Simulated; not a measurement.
Take AlAs in the zinc blende structure (space group F-43m, No. 216; a = 5.677 Å) as the base.

Structures relaxed with plane-wave PAW DFT at the r2SCAN level (unnamed code 500 eV), without spin-orbit coupling, earlier PAW set.

Base:

Simulated powder pattern, Cu Kα1, λ = 1.54056 Å (kinematic, ideal powder, no thermal factors, no anomalous dispersion; the 14 strongest lines at most, above 2 %, up to 2θ = 90°):

| 2θ (°) | I/Imax (%) | hkl |
|---|---|---|
| 27.19 | 100 | (111) |
| 31.49 | 19 | (200) |
| 45.14 | 60 | (220) |
| 53.49 | 45 | (311) |
| 56.08 | 4.9 | (222) |
| 65.75 | 9.6 | (400) |
| 72.52 | 18 | (331) |
| 74.72 | 6.3 | (420) |
| 83.33 | 20 | (422) |
| 89.67 | 14 | (511) |

The change: full substitution As → Sb; the structure is relaxed again.

Q: How do the reflections move or split?

A: 
Simulated powder pattern, Cu Kα1, λ = 1.54056 Å (kinematic, ideal powder, no thermal factors, no anomalous dispersion; the 14 strongest lines at most, above 2 %, up to 2θ = 90°):

```tsv
2θ (°)	d (Å)	I/Imax (%)	hkl
24.94	3.567	100	(111)
28.88	3.089	29	(200)
41.30	2.184	55	(220)
48.85	1.863	47	(311)
51.18	1.783	7.9	(222)
59.83	1.544	9.1	(400)
65.84	1.417	19	(331)
67.78	1.381	10	(420)
75.30	1.261	18	(422)
80.76	1.189	14	(511)
89.71	1.092	6.0	(440)
```

The indices refer to each structure's own conventional cell; one index is shown for lines that coincide.

Stability against distortions was not tested.
